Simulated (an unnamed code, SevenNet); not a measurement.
For MgSe (P6₃mc, No. 186, 4 atoms in the cell; start mp-1018040; a measured phase of this formula has another space group), the machine-learned potential SevenNet-l3i5 (trained on PBE and PBE+U data) gives:

```
Item                              Value
------------------------------  -------
equilibrium lattice constant a  4.259 Å
lattice parameter c             6.875 Å
```

Task: What does r²SCAN-D4 (unnamed code, PAW) give for the same quantities?

Result: 
- lattice constant a: 4.208 Å (decreases by 1.2 %)
- lattice parameter c: 6.792 Å (shrinks by 1.2 %)

Changes are worked out from the printed values.

Unless a cell is named, each level is at its own relaxed cell (SevenNet-l3i5 27.01, r²SCAN-D4 26.04 Å³/atom).

Caveats: the relaxation could not lower the start's symmetry, so the cell can be a saddle point above a distorted one (SevenNet-l3i5, r²SCAN-D4). The unnamed code's density-functional and Hartree–Fock values are scalar-relativistic unless marked +SOC, with PAW data made under PBE.

A start named mp-… is a Materials Project structure, which need not be a measured phase.
